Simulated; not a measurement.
Relaxed 20-atom cells of Bi2(Te,Se)3 in the tetradymite type, of low symmetry and near-random order, with the end members in the same type and cell. Left out are ordered and sheared cells and those that changed their type; one cell stands for each fraction.

Method: PBE+D3(BJ) (plane waves to 420 eV, PAW). Spin–orbit coupling is left out; with elements this heavy it can move edges by tenths of an eV.

```tsv
cell	fraction of Se	volume (Å³/atom)
Bi2Te3	0	33.77
Bi8Se3Te9	0.2500	32.39
Bi2SeTe2	0.3333	31.89
Bi2Se2Te	0.6667	30.02
Bi4Se5Te	0.8333	withheld
Bi2Se3	1	28.20
```

### Question
Fit y = y0 + (y1 − y0) x − b x (1 − x), with y0 and y1 the end rows to the rows shown by least squares, with x the second column and y the third, and predict the withheld row.

### Answer
The fit gives b = 0.08, with a root-mean-square miss of 0.015 on the rows shown. At x = 0.8333 it predicts 29.12; the run gives 29.13, a miss of -0.01. The volume is linear in x to within the scatter between atomic arrangements, so this small b can't be told from zero.
